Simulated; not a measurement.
Subject: the energy of the reaction as written. Reaction: 4 cell B + 1/2 O2 (gas) → cell A. A negative value means that the right-hand side lies lower.

Cell A: an O atom on an Al-terminated (0001) slab with the layering of the MAX phase Ti2AlC, composition Ti24Al16C12O, 53 atoms, hexagonal cell of 5.88 Å (29.9 Å²), symmetry P3m1 within 0.02 Å, 21.7 Å thick under 16 Å of vacuum, in-plane vectors held at those of hcp Ti, which compresses the carbide in the plane; planes from bottom to top: Al4 | Ti4 | C4 | Ti4 | Al4 | Ti4 | C4 | Ti4 | Al4 | Ti4 | C4 | Ti4 | Al4 | O, its two faces unlike (dipole correction applied); spin state with PBE: run without spin, k-point mesh 7×7×1.
```yaml
crystal:
  lattice:
    - [5.87971, 0.00000, 0.00000]
    - [-2.93985, 5.09198, 0.00000]
    - [0.00000, 0.00000, 37.22163]
  atoms:
    - { symbol: Ti, position: [0.33373, 0.16627, 0.45667] }
    - { symbol: Ti, position: [0.33373, 0.16627, 0.33177] }
    - { symbol: Ti, position: [0.16706, 0.33294, 0.26785] }
    - { symbol: Al, position: [0.16706, 0.33294, 0.39426] }
    - { symbol: Al, position: [0.33373, 0.16627, 0.20611] }
    - { symbol: C, position: [0.00039, 0.99961, 0.29999] }
    - { symbol: Ti, position: [0.16706, 0.33294, 0.52044] }
    - { symbol: Ti, position: [0.33373, 0.16627, 0.70902] }
    - { symbol: Ti, position: [0.16701, 0.33299, 0.64536] }
    - { symbol: Al, position: [0.16099, 0.33901, 0.77187] }
    - { symbol: Al, position: [0.33373, 0.16627, 0.58282] }
    - { symbol: C, position: [0.00038, 0.99960, 0.48856] }
    - { symbol: C, position: [0.00035, 0.99959, 0.67707] }
    - { symbol: Ti, position: [0.33374, 0.66628, 0.45668] }
    - { symbol: Ti, position: [0.33374, 0.66628, 0.33177] }
    - { symbol: Ti, position: [0.16706, 0.83294, 0.26785] }
    - { symbol: Al, position: [0.16706, 0.83295, 0.39426] }
    - { symbol: Al, position: [0.33372, 0.66627, 0.20611] }
    - { symbol: C, position: [0.00039, 0.49961, 0.30000] }
    - { symbol: Ti, position: [0.16706, 0.83294, 0.52044] }
    - { symbol: Ti, position: [0.33275, 0.66578, 0.70956] }
    - { symbol: Ti, position: [0.16701, 0.83284, 0.64536] }
    - { symbol: Al, position: [0.16098, 0.82080, 0.77188] }
    - { symbol: Al, position: [0.33387, 0.66634, 0.58289] }
    - { symbol: C, position: [0.00039, 0.49961, 0.48857] }
    - { symbol: C, position: [0.00039, 0.49961, 0.67706] }
    - { symbol: Ti, position: [0.83372, 0.16626, 0.45668] }
    - { symbol: Ti, position: [0.83372, 0.16626, 0.33177] }
    - { symbol: Ti, position: [0.66706, 0.33294, 0.26785] }
    - { symbol: Al, position: [0.66705, 0.33294, 0.39426] }
    - { symbol: Al, position: [0.83373, 0.16628, 0.20611] }
    - { symbol: C, position: [0.50039, 0.99961, 0.29999] }
    - { symbol: Ti, position: [0.66706, 0.33294, 0.52044] }
    - { symbol: Ti, position: [0.83422, 0.16725, 0.70956] }
    - { symbol: Ti, position: [0.66716, 0.33299, 0.64536] }
    - { symbol: Al, position: [0.67920, 0.33902, 0.77188] }
    - { symbol: Al, position: [0.83366, 0.16613, 0.58289] }
    - { symbol: C, position: [0.50040, 0.99960, 0.48856] }
    - { symbol: C, position: [0.50041, 0.99959, 0.67707] }
    - { symbol: Ti, position: [0.83372, 0.66628, 0.45668] }
    - { symbol: Ti, position: [0.83372, 0.66628, 0.33177] }
    - { symbol: Ti, position: [0.66706, 0.83294, 0.26785] }
    - { symbol: Al, position: [0.66706, 0.83294, 0.39427] }
    - { symbol: Al, position: [0.83373, 0.66627, 0.20611] }
    - { symbol: C, position: [0.50039, 0.49961, 0.29999] }
    - { symbol: Ti, position: [0.66706, 0.83294, 0.52046] }
    - { symbol: Ti, position: [0.83421, 0.66579, 0.70956] }
    - { symbol: Ti, position: [0.66706, 0.83294, 0.64548] }
    - { symbol: Al, position: [0.66707, 0.83293, 0.76872] }
    - { symbol: Al, position: [0.83366, 0.66634, 0.58289] }
    - { symbol: C, position: [0.50040, 0.49962, 0.48856] }
    - { symbol: C, position: [0.50041, 0.49965, 0.67707] }
    - { symbol: O, position: [0.33372, 0.16628, 0.78966] }
```

Cell B: the bare Al-terminated (0001) slab with the layering of the MAX phase Ti2AlC, composition Ti6Al4C3, 13 atoms, hexagonal cell of 2.94 Å (7.5 Å²), symmetry P-3m1 within 0.02 Å, 21.0 Å thick under 15 Å of vacuum, in-plane vectors held at those of hcp Ti, which compresses the carbide in the plane; planes from bottom to top: Al | Ti | C | Ti | Al | Ti | C | Ti | Al | Ti | C | Ti | Al; spin state with PBE: run without spin, k-point mesh 17×17×1.
```xyz
13
Lattice="2.9399 0.0000 0.0000 -1.4699 2.5460 0.0000 0.0000 0.0000 36.3779" Properties=species:S:1:pos:R:3 pbc="T T T"
Ti     1.4699     0.8487    17.0021
Ti     1.4699     0.8487    12.3559
Ti     0.0000     1.6973     9.9777
Al     0.0000     1.6973    14.6809
Al     1.4699     0.8487     7.6828
C      0.0000     0.0000    11.1734
Ti     0.0000     1.6973    19.3758
Ti     1.4699     0.8487    26.4002
Ti     0.0000     1.6973    24.0220
Al     0.0000     1.6973    28.6951
Al     1.4699     0.8487    21.6970
C      0.0000     0.0000    18.1889
C      0.0000     0.0000    25.2045
```

Reference: an isolated O2 molecule (triplet) in a box of 11 × 11 × 13 Å.

All numbers come from an electronic-structure code, plane waves with PAW, the program's default PAW set, cutoff 420 eV, 500 eV for r2SCAN. The structures are at rest with PBE, within the held lattices; other levels are single points on them. Neutral cells; Fermi-Dirac smearing of at most 0.10 eV in the solids, energies taken to zero width. The lattices are those relaxed with PBE or held as stated, so at other levels the solids can be strained, which adds to the spread. Larger cells are relaxed from a start prepared with the learned potential CHGNet, on a coarser mesh till forces fall under 0.03 eV/Å, which some starts already meet. A dispersion term (D3(BJ), or D4 for r2SCAN) was computed beside these levels and is taken off wherever the name lacks it. The PAW files were made for PBE and serve at the other functionals too. Space groups of crystals are read within 0.01 Å. No zero-point or thermal terms. Cells are local rest points, mostly with their start's symmetry. No correction for cell size. The cells' k-point meshes differ in density, so the last digit is unsettled. Cell A has symmetry P3m1 within 0.02 Å and got no random move, so less symmetric positions, which may lie lower, weren't tried. Cell B has symmetry P-3m1 within 0.02 Å and got no random move, so less symmetric positions, which may lie lower, weren't tried.

### Question
What is the computed value (PBE)?

### Answer
-4.32 eV, for 4 cell B + 1/2 O2 (gas) → cell A.

### Question
List the value at the remaining levels and say how far they part.

### Answer
```tsv
Functional	value (eV)	less PBE
r2SCAN	-4.64	-0.32
```

The levels shown span 0.32 eV, from r2SCAN (-4.64) to PBE (-4.32).
